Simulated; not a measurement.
Base system: MgSe in the rock salt structure (space group Fm-3m, No. 225; a = 5.472 Å).

The other end (x = 1) is MgO in the rock salt structure (space group Fm-3m, No. 225): 9.29 Å³/atom, gap 5.68 eV.

Computed with plane-wave PAW DFT at the r2SCAN level (unnamed code 500 eV), no spin-orbit coupling.

Base values:

The band gap is 2.48 eV. The electron mass is 0.48 mₑ along k, 0.25 mₑ across (at X).

The change: O replaces 33.3 % of the Se, ordered in a cell of 6 atoms (starting symmetry Immm) and fully relaxed.

Tabulated Pauling electronegativity and covalent radius: Se 2.55, 1.20 Å; O 3.44, 0.66 Å.

Starting cell:

```yaml
crystal:
  lattice:
    - [0.00000, -2.55874, -2.55874]
    - [-5.11748, 0.00000, 0.00000]
    - [2.55874, 5.11748, -2.55874]
  atoms:
    - { symbol: Se, position: [0.00000, 0.00000, 0.00000] }
    - { symbol: O, position: [0.33333, 0.33333, 0.66667] }
    - { symbol: Se, position: [0.66667, 0.66667, 0.33333] }
    - { symbol: Mg, position: [0.00000, 0.50000, 0.00000] }
    - { symbol: Mg, position: [0.33333, 0.83333, 0.66667] }
    - { symbol: Mg, position: [0.66667, 0.16667, 0.33333] }
```

Problem. What happens to the band gap and electron mass?

Solution. The band gap shrinks by 0.67 eV to 1.81 eV; the electron mass changes from 0.48 mₑ along k, 0.25 mₑ across (at X) to 0.26 mₑ along a, 0.18 mₑ along b, 0.22 mₑ along c (at Γ).

Each cell is one ordered arrangement of few atoms, which overstates ordering effects compared with a random alloy. Effective masses come from finite differences of ±0.01 Å⁻¹. Along k means along the line from Γ to the band edge. Whether these cells are dynamically stable was not tested.
